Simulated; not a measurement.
Band offset of GaAs/InP (001) on GaAs by the potential line-up, from a (001) superlattice of 6 double layers of GaAs and 6 of InP (both in the zinc blende type), in-plane lattice that of GaAs strained by -3 %; the cell holds Ga6As6In6P6; its two interfaces are unlike, and offsets are their mean. Offsets are the edge of InP less that of GaAs.

Methods: PBE (plane waves to 420 eV, PAW); r2SCAN (plane waves to 500 eV, PAW); HSE06 (plane waves to 420 eV, PAW). Geometries and values that name no level are of the first. No spin–orbit coupling; PBE gaps are too small against experiment. Its k-point mesh 8×8×1, Fermi–Dirac width 0.01 eV. HSE06 ran on meshes of its own (5×5×4, 5×5×3); its edges and gaps are taken over the mesh and over extra points off it, mostly where PBE has its edges.

```json
[
 {"quantity (eV)": "valence edge over the bulk's mean potential (HSE06)", "GaAs": "1.557", "InP": "3.696"},
 {"quantity (eV)": "conduction edge over the same (HSE06)", "GaAs": "2.734", "InP": "4.937"}
]
```

In the superlattice the mean electrostatic potential energy in InP lies -2.289 eV against that in GaAs (PBE).

Task: Work out the offsets.

Result: Valence: 3.696 − (1.557) + (-2.289) = -0.15 eV. Conduction: 4.937 − (2.734) + (-2.289) = -0.09 eV.
